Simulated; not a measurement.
A set of cells, compared by their band gap.

Cell A: TaNO (P2₁/c), 12 atoms in the cell, k-point mesh 8×8×8 on the run's own vectors.
```yaml
crystal:
  lattice:
    - [5.00430, 0.00000, -0.00692]
    - [0.00000, 5.06212, 0.00000]
    - [-0.87417, 0.00000, 5.14819]
  atoms:
    - { symbol: Ta, position: [0.29359, 0.45409, 0.71617] }
    - { symbol: Ta, position: [0.70641, 0.54591, 0.28383] }
    - { symbol: Ta, position: [0.70641, 0.95409, 0.78383] }
    - { symbol: Ta, position: [0.29359, 0.04591, 0.21617] }
    - { symbol: N, position: [0.44371, 0.74405, 0.97891] }
    - { symbol: N, position: [0.55629, 0.25595, 0.02109] }
    - { symbol: N, position: [0.55629, 0.24405, 0.52109] }
    - { symbol: N, position: [0.44371, 0.75595, 0.47891] }
    - { symbol: O, position: [0.06217, 0.32512, 0.34756] }
    - { symbol: O, position: [0.93783, 0.67488, 0.65244] }
    - { symbol: O, position: [0.93783, 0.82512, 0.15244] }
    - { symbol: O, position: [0.06217, 0.17488, 0.84756] }
```

Cell B: TaNO (Pca2₁), 12 atoms in the cell; this is a structure built by hand that this text hasn't matched to a measured one, k-point mesh 8×8×8 on the run's own vectors.
```yaml
crystal:
  lattice:
    - [0.00000, 4.90323, 0.00000]
    - [0.00000, 0.00000, 5.03091]
    - [5.15619, 0.00000, 0.00000]
  atoms:
    - { symbol: Ta, position: [0.28438, 0.23941, 0.02833] }
    - { symbol: Ta, position: [0.71562, 0.73941, 0.97167] }
    - { symbol: Ta, position: [0.71562, 0.23941, 0.52833] }
    - { symbol: Ta, position: [0.28438, 0.73941, 0.47167] }
    - { symbol: O, position: [0.06575, 0.12233, 0.37162] }
    - { symbol: O, position: [0.93425, 0.62233, 0.62838] }
    - { symbol: O, position: [0.93425, 0.12233, 0.87162] }
    - { symbol: O, position: [0.06575, 0.62233, 0.12838] }
    - { symbol: N, position: [0.54016, 0.99425, 0.23265] }
    - { symbol: N, position: [0.45984, 0.49425, 0.76735] }
    - { symbol: N, position: [0.45984, 0.99425, 0.73265] }
    - { symbol: N, position: [0.54016, 0.49425, 0.26735] }
```

Cell C: TaNO (Imma), 6 atoms in the cell; this is a structure built by hand that this text hasn't matched to a measured one, k-point mesh 10×10×10 on the run's own vectors.
```xyz
6
Lattice="0.0000 -3.8353 0.0000 4.0810 0.0000 0.0000 -2.0405 1.9177 5.0550" Properties=species:S:1:pos:R:3 pbc="T T T"
Ta     2.0405    -2.8765     1.4161
Ta     0.0000     0.9588     3.6389
N      2.0405     0.9588     3.3917
O      2.0405    -0.9588     0.8302
N      0.0000    -2.8765     1.6632
O      0.0000    -0.9588     4.2248
```

Computed with an electronic-structure code (plane waves, PAW), the program's default PAW set, cutoff 500 eV. The structures are at rest with PBE; other levels are single points on them. Neutral cells; Fermi-Dirac smearing of at most 0.05 eV in the solids, energies taken to zero width. The lattices are those relaxed with PBE, so at other levels the solids can be strained. No structure search was made; lower ones may exist. The runs are scalar-relativistic, without spin-orbit coupling. A dispersion term ran beside these levels; it doesn't touch the electrons. Gaps are highest filled to lowest empty Kohn-Sham level on the run's k-point mesh, states of defects and surfaces included; edges off the mesh make the true gap smaller, and under 0.08 eV counts as none; a gap is called direct where the least direct separation is within 0.02 eV of it.

Task: What does r2SCAN give for the band gap of each cell (eV)?

Result: 
```csv
cell,r2SCAN
A,2.31 (indirect)
B,2.17 (direct)
C,1.30 (direct)
```

With r2SCAN the value is lowest for C and highest for A.

The program is a first-principles code.
